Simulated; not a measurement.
Start from TiB2 (space group P6/mmm, No. 191; a = 3.017 Å, c = 3.185 Å). Axes: x lies along a and z along c of the hexagonal cell.

The values are results of PBEsol (PAW; 420 eV plane waves; scalar-relativistic without spin-orbit coupling), not measurements.

Strains are applied to the cell and any free atomic positions relax.

One change was made to it. Results:

The pressure (mean of the normal stresses, compression positive) goes from zero to -2.2 GPa; the energy increases by 1.2 meV/atom; the band gap is still zero.

### Question
Which change produced these results?
A. uniaxial strain ε_zz = −2.50 %
B. uniaxial strain ε_zz = +1.00 %
C. uniaxial strain ε_zz = −1.50 %
D. uniaxial strain ε_zz = +3.00 %

### Answer
B, uniaxial strain ε_zz = +1.00 %. For comparison, the energy relative to the base in the other runs: uniaxial strain ε_zz = −2.50 % gives +8.0 meV/atom; uniaxial strain ε_zz = +3.00 % gives +11 meV/atom; uniaxial strain ε_zz = −1.50 % gives +2.8 meV/atom.

A case with no gap was solved on a k-mesh chosen for an insulator, which is coarse for it. Without a gap, meshes like the base's 13×13×10 leave anisotropic stresses uncertain by several tenths of a GPa, and small strain energies with them. No phonon test of stability was made. The final runs are not spin-polarised.
